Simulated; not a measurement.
Data:

```xyz
12
Lattice="4.1660 0.0000 0.0000 -2.0830 3.6079 0.0000 0.0000 0.0000 24.7525" Properties=species:S:1:pos:R:3 pbc="T T T"
Pb     0.0000     0.0000     0.0000
Pd     0.0000     0.0000     6.7997
Pd     0.0000     0.0000    12.3762
Pd     0.0000     0.0000    17.9528
I      0.0000     2.4052     2.1020
I      0.0000     2.4052     8.2977
I      0.0000     2.4052    13.8562
I      0.0000     2.4052    19.4329
I      2.0830     1.2026     5.3196
I      2.0830     1.2026    10.8962
I      2.0830     1.2026    16.4547
I      2.0830     1.2026    22.6505
```

Spin-polarised, with starting moments of sign Pb0 Pd+ Pd− Pd+ I0 I+ I0 I+ I+ I0 I+ I0.

Method: DFT with PBE-D3(BJ), PAW potentials and a 420 eV plane-wave cutoff, no SOC, earlier PAW set. k-mesh 13×13×2 (Γ-centred); smearing 0.05 eV (Fermi–Dirac).

What is the computed largest site moment?

0.55 μB.

What is the computed band gap?

Zero.

The magnetic state is the one reached from the starting moments; the real material's order can differ, and small cells can't hold many antiferromagnetic ones. Each cell is one ordered arrangement of few atoms, which overstates ordering effects compared with a random alloy. With I and Pb present, leaving out spin-orbit coupling can change the band edges. Whether these cells are dynamically stable was not tested. The Pd moments kept the signs they started with, and the run ended as a ferrimagnetic metal. The cell is hypothetical, made from PbI2 by putting Pd on Pb sites: x(Pd) = 0.75, 12 atoms, P-3m1.
